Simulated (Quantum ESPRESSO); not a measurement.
Band structure of Pd₃Fe (Pm-3m, 4 atoms in the cell).

```
Pd3Fe
1.0
    3.90775     0.00000     0.00000
    0.00000     3.90775     0.00000
    0.00000     0.00000     3.90775
Fe Pd
1 3
Direct
  0.00000   0.00000   0.00000
  0.00000   0.50000   0.50000
  0.50000   0.00000   0.50000
  0.50000   0.50000   0.00000
```
Moments meant for the start (each program seeds them in its own way; μB, in the order of the atoms Fe Pd Pd Pd): 3.0 0.0 0.0 0.0.

Computed with PBE, GBRV 1.5 ultrasoft (PBE) pseudopotentials (plane waves; Quantum ESPRESSO).

Settings: ecutwfc = 50 Ry; ecutrho = 400 Ry; occupations = smearing; smearing = marzari-vanderbilt; degauss = 0.019992 Ry; nspin = 2; potentials = {Fe: fe_pbe_v1.5.uspp.F.UPF, Pd: pd_pbe_v1.4.uspp.F.UPF}; K_POINTS = automatic 7 7 7 0 0 0; conv_thr = 1e-09 Ry; mixing_beta = 0.4.

The starting cell has typed, rounded lattice constants, without a prior relaxation at this level. Its lattice was rescaled by a random factor within 2.5 % of one. The magnetic order is the one reached from the typed start; others were not searched systematically.

Levels in eV from the Fermi level, bands 31 to 38 of the first spin channel:
| point | 31 | 32 | 33 | 34 | 35 | 36 | 37 | 38 |
|---|---|---|---|---|---|---|---|---|
| Γ | -0.42 | -0.06 | -0.06 | -0.06 | 2.56 | 2.56 | 2.56 | 9.15 |
| X | -1.83 | -1.63 | -1.21 | -0.97 | -0.06 | 7.56 | 7.56 | 7.83 |
| M | -2.16 | -1.59 | -1.58 | 0.73 | 0.85 | 1.77 | 1.77 | 10.41 |
| R | -0.38 | -0.38 | -0.38 | 0.13 | 0.13 | 0.13 | 0.92 | 5.53 |

Bands cross the Fermi level along this path, so the cell is metallic at this level.

The net moment of the cell came out as 4.29 μB.
